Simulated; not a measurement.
**Step by step: surface energy of the Mo2GeC(0001) slab, the mean of its two faces**

Subject: the surface energy of the Mo2GeC(0001) slab, the mean of its two faces. Reaction: 4 Mo2GeC (P6₃/mmc) → cell A.

A: a slab of Mo2GeC (P6₃/mmc) cut along (0001), 16 atoms, hexagonal cell of 3.13 Å (8.5 Å²), symmetry P3m1, 23.3 Å thick under 16 Å of vacuum, in-plane vectors held at the crystal's; planes from bottom to top: (Ge | Mo | C | Mo) × 4, its two faces unlike (dipole correction applied); all atoms within 0.5 Å of the crystal's sites, so no reconstruction; the host is a structure built by hand that this text hasn't matched to a measured one; spin state with PBE: run without spin.

The program with PAW potentials; structures come from PBE relaxations, nuclei static, no net charge. The program runs with its default PAW set. A dispersion term (D3(BJ), or D4 for r2SCAN) was computed beside these levels and is taken off wherever the name lacks it.

Total energies of the cells in eV, at zero smearing width. They compare only within one column; the weights balance every element.

```
cell                  atoms  weight           PBE
--------------------  -----  ------  ------------
A: Mo2GeC(0001) slab     16      +1  -57831.32420
Mo2GeC (P6₃/mmc)          8      −2  -28916.61670
```

PBE: (-57831.32420) − 2 × (-28916.61670) = 1.9092 eV; dividing by 2 × 8.502 Å² and converting at 16.022 J/m² per eV/Å² gives 1.80 J/m².
